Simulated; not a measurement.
Consider a periodic stack without vacuum, hcp Ti (1 0 0) on germanium (0 0 1), 2 As added to 5 surface sites at each interface (film strained to the substrate, faces as cut): substrate slab Ge60, film Ti48As4, surface cells [[0, -1], [5, 1]] and [[2, 0], [3, 3]], film strained by -2.0 and +3.2 %, faces Ge/Ge and Ti/Ti as cut (like faces can put a slab off its formula). Its start:

```xyz
112
Lattice="5.7600 0.0000 -0.0570 8.6400 14.4000 -0.1594 1.8333 0.5309 27.0816" Properties=species:S:1:pos:R:3 pbc="T T T"
Ge    14.7075    14.3953     0.5144
Ge     2.4735     2.1887    -0.1342
Ge     5.6148     5.5620     0.7898
Ge     8.1535     7.7287     1.0146
Ge    11.8728    11.2544     1.0793
Ge    -0.1630     2.7613    -0.4627
Ge     3.1369     4.5599    -0.2224
Ge     6.0070     7.8450    -0.4868
Ge     9.4212    10.1004     1.1280
Ge    12.4392    12.2559    -1.2548
Ge    11.3748    14.3001     3.4738
Ge     5.3665     2.5590     3.3594
Ge     8.2504     5.2881     3.7477
Ge     5.3816     8.3018     3.9662
Ge     8.5108    11.3953     3.8165
Ge     4.0071     1.0159     1.7309
Ge     7.0853     3.8414     2.0075
Ge     9.8663     6.6872     2.4716
Ge     7.1224     9.5525     2.6941
Ge     9.9594    12.7415     2.1391
Ge    14.1663    14.2950     6.4459
Ge     2.5529     2.5072     6.5776
Ge     5.3759     5.3533     6.5778
Ge     8.2857     8.4058     6.5640
Ge    11.2901    11.4648     6.5859
Ge     1.1017     1.2370     4.9877
Ge     4.0313     3.8372     5.0892
Ge     6.8907     6.7946     5.2382
Ge     9.8322     9.9106     5.2998
Ge    12.7072    12.8652     5.0457
Ge    11.3445    14.2064     9.5646
Ge     5.5109     2.5800     9.6081
Ge     8.3157     5.4320     9.3526
Ge    11.1497     8.4560     9.2497
Ge     8.3399    11.4552     9.3969
Ge     4.0454     1.2032     8.1365
Ge     6.8591     3.9365     7.9972
Ge     9.7296     6.9008     7.9092
Ge     6.9229     9.9268     8.0100
Ge     9.8429    12.9089     8.0275
Ge    14.3755    14.1320    12.3690
Ge     2.6458     2.9267    12.6285
Ge     5.5160     5.5325    12.3482
Ge     8.3163     8.3911    11.8299
Ge    11.1292    11.3068    12.4283
Ge     7.0783     1.2873    11.1167
Ge     4.0321     4.1179    10.9470
Ge     6.7783     6.8882    10.6630
Ge     9.8167     9.9833    10.6988
Ge    12.7632    12.7111    11.0302
Ge    11.4611    15.1627    15.3258
Ge     6.3199     2.1902    15.5232
Ge     8.5951     6.0515    15.3455
Ge    11.0740     9.3860    14.0607
Ge     8.0683    11.5111    15.3220
Ge     4.5663     1.6164    13.7067
Ge     6.9090     4.4202    14.1058
Ge     9.8895     7.2169    13.4987
Ge     7.8104     9.2531    14.1072
Ge    10.4147    13.1371    14.0202
Ti     6.7375     4.4716    16.7947
Ti     3.3299     3.3376    15.4177
Ti     9.4408     8.8103    16.0794
Ti     6.5456     9.5566    16.4644
Ti    12.1180    13.0425    16.4859
Ti     9.1883    13.7959    16.2473
Ti     4.1831     5.1140    17.5031
Ti     7.9526     6.9090    17.8003
Ti     8.4107    11.4861    18.1471
Ti    11.5262    10.9895    18.8477
Ti     1.8690     1.5584    17.8553
Ti     4.6199     1.7878    17.4508
Ti     5.4366     3.4728    19.4046
Ti     8.2716     3.7547    19.1026
Ti     7.8476     9.1274    18.9887
Ti    10.6557     8.1430    18.6665
Ti    10.3326    13.4055    18.7929
Ti    13.2285    13.9296    18.8252
Ti     9.6232     5.8416    20.1641
Ti     6.6354     5.9532    19.8749
Ti    13.0529    10.7310    21.1749
Ti     9.9835    10.6683    20.8924
Ti     6.4437     1.2184    20.4773
Ti     3.5432     1.4192    20.4244
Ti     9.7304     3.7611    21.9064
Ti     6.8194     3.9466    21.8496
Ti    11.8087     8.3181    21.0769
Ti     8.7908     8.0112    21.0133
Ti    14.3120    13.1612    21.1881
Ti    11.4661    13.2064    21.2497
Ti     8.1962     6.0989    22.8417
Ti    11.0532     6.1195    22.9040
Ti    11.5243    10.9686    23.4078
Ti    14.5349    11.3157    23.5151
Ti     4.9712     1.4731    23.0290
Ti     7.8984     1.8369    22.9163
Ti     8.9698     4.1129    24.6032
Ti     5.8581     3.5437    24.5529
Ti    10.1032     8.7684    23.0986
Ti     7.6076     8.7008    23.7554
Ti    12.7791    13.4832    23.7287
Ti     9.8438    13.9227    23.5068
Ti     6.8506     6.0890    25.3879
Ti     9.5727     6.8719    25.4530
Ti     9.7102    10.2372    26.0979
Ti    12.6360    10.7466    25.9887
Ti     3.0101     1.1108    25.4302
Ti     5.9704     0.9689    25.9525
As     5.6990     6.9974    16.6367
As    10.3665    11.2892    16.6085
As    11.4125     8.5295    25.1705
As    10.9820    12.6141    25.3669
```

The start was prepared with a machine-learned potential, and the result is one local minimum, with the in-plane cell held and forces under 0.04 eV/Å; the film can end far from its bulk form.

Calculation: PBE (plane waves to 420 eV, PAW). No spin–orbit coupling; the runs are not spin-polarised; PBE gaps are too small against experiment. Its k-point mesh 5×2×1, Fermi–Dirac width 0.05 eV.

Task: Predict the relaxed interface.

Result: The interface area is 82.9 Å² and the period is 27.65 Å. The gaps between the outermost planes at the two interfaces is -0.21 and 0.10 Å, the Ge–Ti contacts across the interfaces within 1.22 times the sum of covalent radii is 62, mean 2.78 Å and the As–Ge contacts across the interfaces within 1.22 times the sum of covalent radii is 3, mean 2.71 Å.
